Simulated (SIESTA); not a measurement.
Worked example: self-consistent single point of BaCuSbO₅ (P4mm, 8 atoms in the cell) in SIESTA.

Method: GGA PBEsol, numerical atomic orbitals DZP, PseudoDojo PBEsol standard norm-conserving potentials (rewritten from UPF to PSML) (SIESTA 5.4.2).

```
CELL_PARAMETERS angstrom
      3.75705     0.00000     0.00000
      0.00000     3.75705     0.00000
      0.00000     0.00000     9.36607
ATOMIC_POSITIONS crystal
  Ba 0.00000 0.00000 0.03197
  Cu 0.50000 0.50000 0.27751
  Sb 0.50000 0.50000 0.71186
  O  0.00000 0.50000 0.65583
  O  0.50000 0.00000 0.65583
  O  0.00000 0.50000 0.23636
  O  0.50000 0.00000 0.23636
  O  0.50000 0.50000 0.91758
```

Reference input (self-consistent single point, DFT, GGA PBEsol, numerical atomic orbitals DZP, PseudoDojo PBEsol standard norm-conserving potentials (rewritten from UPF to PSML)): XC.functional = GGA; XC.authors = PBEsol; potentials = PseudoDojo PBEsol standard; PAO.BasisSize = DZP; PAO.EnergyShift = 0.01 Ry; MeshCutoff = 400 Ry; kgrid.MonkhorstPack = 7 7 3; OccupationFunction = FD; ElectronicTemperature = 0.05 eV; MaxSCFIterations = 150; SCF.Mixer.Method = Broyden; SCF.Mixer.Weight = 0.2. This run's input differs from it in these lines:

```diff
@@ -36,5 +36,5 @@
 %block kgrid.MonkhorstPack
-    7   0   0  0.0
-    0   7   0  0.0
-    0   0   3  0.0
+    2   0   0  0.0
+    0   2   0  0.0
+    0   0   1  0.0
 %endblock kgrid.MonkhorstPack
```

The program printed (abridged):

```
        iscf     Eharris(eV)        E_KS(eV)     FreeEng(eV)     dDmax    Ef(eV) dHmax(eV)
   scf:    1    -8554.532815    -9943.593509    -9943.632864  4.308113  1.160861193.441655
   scf:    2    -7563.708017    -9862.356762    -9862.358396  2.728815 -1.626524137.183719
   scf:    3   -10645.853504   -10522.100370   -10522.160333  3.644204 -5.119205 59.053621
   scf:    4   -10600.686884   -10598.177680   -10598.232643  1.139337 -6.166417 38.300971
   scf:    5   -10609.923235   -10604.490330   -10604.545748  0.177497 -6.452300 31.657898
   [... 141 lines left out ...]
   scf:  147   -10620.199492   -10620.199469   -10620.304082  0.000073 -5.863567  0.000954
   scf:  148   -10620.199426   -10620.199448   -10620.304082  0.000129 -5.863584  0.001013
   scf:  149   -10620.199479   -10620.199464   -10620.304082  0.000191 -5.863561  0.001484
   scf:  150   -10620.199477   -10620.199471   -10620.304082  0.000235 -5.863617  0.004474
SCF_NOT_CONV: SCF did not converge in maximum number of steps (required).
SCF_NOT_CONV: SCF did not converge in maximum number of steps (required).
Geom step, scf iteration, dDmax, dHmax:    0   150      0.000235     0.000329
Geom step, scf iteration, dDmax, dHmax:    0   150      0.000235     0.000329

ABNORMAL_TERMINATION
ABNORMAL_TERMINATION
Stopping Program from Node:    0
Stopping Program from Node:    0
```

The run ended unconverged after 150 iterations. 

The starting cell comes from a database of computed structures (which also holds hypothetical and non-ambient phases and stackings), without a prior relaxation at this level. Its lattice was rescaled by a random factor within 2.5 % of one. Values carry the incompleteness of an atom-centred basis.

Cost on one core of a shared machine: roughly 2 min.
